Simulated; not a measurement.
```yaml
crystal:
  lattice:
    - [-4.93898, 4.94920, 4.93764]
    - [4.99574, -4.97178, 5.01698]
    - [4.97793, 5.01075, -4.96021]
  atoms:
    - { symbol: In, position: [0.50804, 0.00568, 0.00576] }
    - { symbol: Ga, position: [0.49600, 0.49295, 0.49413] }
    - { symbol: In, position: [0.98426, 0.50149, 0.00484] }
    - { symbol: In, position: [0.00118, 0.99741, 0.49245] }
    - { symbol: Ga, position: [0.71753, 0.46816, 0.24724] }
    - { symbol: In, position: [0.73940, 0.28172, 0.52630] }
    - { symbol: In, position: [0.25314, 0.21829, 0.97360] }
    - { symbol: In, position: [0.53123, 0.74184, 0.27964] }
    - { symbol: Ga, position: [0.97225, 0.24543, 0.22049] }
    - { symbol: In, position: [0.77686, 0.02887, 0.75144] }
    - { symbol: Ga, position: [0.74524, 0.77658, 0.02512] }
    - { symbol: Ga, position: [0.46502, 0.25749, 0.71526] }
    - { symbol: In, position: [0.24715, 0.71650, 0.46226] }
    - { symbol: In, position: [0.02569, 0.74757, 0.78687] }
    - { symbol: In, position: [0.28599, 0.53256, 0.74284] }
    - { symbol: Ga, position: [0.21764, 0.97959, 0.25708] }
    - { symbol: O, position: [0.52269, 0.25303, 0.97096] }
    - { symbol: O, position: [0.44621, 0.23463, 0.45193] }
    - { symbol: O, position: [0.27372, 0.00670, 0.06125] }
    - { symbol: O, position: [0.03170, 0.48795, 0.76730] }
    - { symbol: O, position: [0.24233, 0.27432, 0.73604] }
    - { symbol: O, position: [0.46364, 0.45829, 0.23894] }
    - { symbol: O, position: [0.75458, 0.23452, 0.27339] }
    - { symbol: O, position: [0.99679, 0.96006, 0.73025] }
    - { symbol: O, position: [0.77178, 0.71298, 0.24835] }
    - { symbol: O, position: [0.55762, 0.53763, 0.76586] }
    - { symbol: O, position: [0.73852, 0.98216, 0.96454] }
    - { symbol: O, position: [0.95275, 0.50374, 0.24297] }
    - { symbol: O, position: [0.53492, 0.75256, 0.54428] }
    - { symbol: O, position: [0.26456, 0.77620, 0.72944] }
    - { symbol: O, position: [0.94958, 0.73999, 0.00593] }
    - { symbol: O, position: [0.25416, 0.98085, 0.51115] }
    - { symbol: O, position: [0.76166, 0.54298, 0.52145] }
    - { symbol: O, position: [0.50564, 0.76018, 0.03341] }
    - { symbol: O, position: [0.03914, 0.27477, 0.02394] }
    - { symbol: O, position: [0.75980, 0.03290, 0.49029] }
    - { symbol: O, position: [0.22428, 0.44246, 0.44635] }
    - { symbol: O, position: [0.27040, 0.75199, 0.22603] }
    - { symbol: O, position: [0.01296, 0.04894, 0.26637] }
    - { symbol: O, position: [0.70398, 0.25803, 0.76426] }
```

The mixing enthalpy is taken against the end members in the bixbyite type (which need not be the stable form of Ga2O3), relaxed in the same cell and mesh.

Calculation: PBE (plane waves to 420 eV, PAW). Scalar-relativistic, without spin–orbit coupling; PBE gaps are too small against experiment. Its k-point mesh 3×3×3, Fermi–Dirac width 0.01 eV.

Q: Give the composition and order of this alloy cell, and its volume, bond lengths, mixing enthalpy and gap.

A: A 40-atom cell of (In,Ga)2O3 started in the bixbyite structure, site fractions In 0.625, Ga 0.375, short-range order -0.07 in the first shell of the mixed sites (0 is random, a negative value favours unlike neighbours), space group P1 at the end.
- volume per atom = 12.36 Å³
- In–O bonds = 2.197 Å on average, from 2.107 to 2.267 (60)
- Ga–O bonds = 2.072 Å on average, from 1.926 to 2.270 (36)
- mixing enthalpy per site of the mixed sublattice = 90 meV
- departure of the mean lattice parameter from Vegard's line = under 0.15 %, inside the noise of the relaxations
- PBE gap over the mesh and listed points off it = 1.14 eV
